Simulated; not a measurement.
Consider KMgF3 in the cubic perovskite structure (space group Pm-3m, No. 221).

```xyz
5
Lattice="4.0541 0.0000 0.0000 0.0000 4.0541 0.0000 0.0000 0.0000 4.0541" Properties=species:S:1:pos:R:3 pbc="T T T"
K      0.0000     0.0000     0.0000
Mg     2.0271     2.0271     2.0271
F      2.0271     0.0000     2.0271
F      0.0000     2.0271     2.0271
F      2.0271     2.0271     0.0000
```

Cartesian axes are those of the cell as printed.

The values are results of PBE, without spin-orbit coupling, not measurements.

Modification: tensor shear ε_xy = +0.67 % (engineering shear γ = 0.0134), atoms relaxed at fixed cell.

Problem. Predict the stress tensor and what it implies for the stiffness.

Solution. Stress of the strained cell less that of the base (GPa, compression positive):
```
   0.01   -0.59    0.00
  -0.59    0.01    0.00
   0.00    0.00    0.00
```

Then −Δσ/γ with γ = 2ε = 0.0134 gives relaxed-ion elastic constants: C66 ≈ 44 GPa.

No phonon test of stability was made.
